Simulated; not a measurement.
Cost and result by functional for the adsorption energy of H2O on the (111) surface of silicon (2x1 π-bonded chains, buckling started the other way; a constructed slab, bottom: 2 H on 2 bottom sites), one in a cell of 52 Å², started at the site 'hollow Si over Si at depth 4.2 Å', in the program (plane waves, PAW). Single points on the PBE structure, on one kind of machine; costs are rough ratios of the slab run's core time (references not counted) to the cheapest single point. r2SCAN's cost holds its higher cutoff (500 against 420 eV). Differences are taken against HSE06 for comparison alone: no measured value is at hand, so the table doesn't rank accuracy. HSE06 ran on a coarser k-mesh, which lowers its cost and may carry part of its shift.

Model: 39-atom slab, 12.2 Å thick at the start with caps and adatoms under the adsorbate (thin: gaps and levels are the slab's own), 3x3x1 mesh, Fermi-Dirac 0.01 eV, dipole correction, 20 atoms held, the rest relaxed; no symmetry held; no spin, no spin-orbit, no U, no dispersion correction. At the end no host atom lies within bonding distance. In PBE it is, or lies within 0.03 eV of, the lowest of the starts that converged. These notes are the PBE run's. Adsorption energies are against H2O(g). A negative adsorption energy means that the adsorbate is more stable on the surface than in its reference.

| functional | relative cost | adsorption energy (eV) | less HSE06 (eV) |
|---|---|---|---|
| RPBE | 1 | -0.05 | 0.06 |
| r2SCAN | 2 | -0.14 | -0.03 |
| HSE06 | 20 | -0.11 | 0.00 |
| PBE (the relaxed run's value) | – | -0.11 | 0.00 |

The values span 0.09 eV, while the single points' costs differ by a factor of roughly 20. Differences are of unrounded values.

The program is a code for electronic structure.
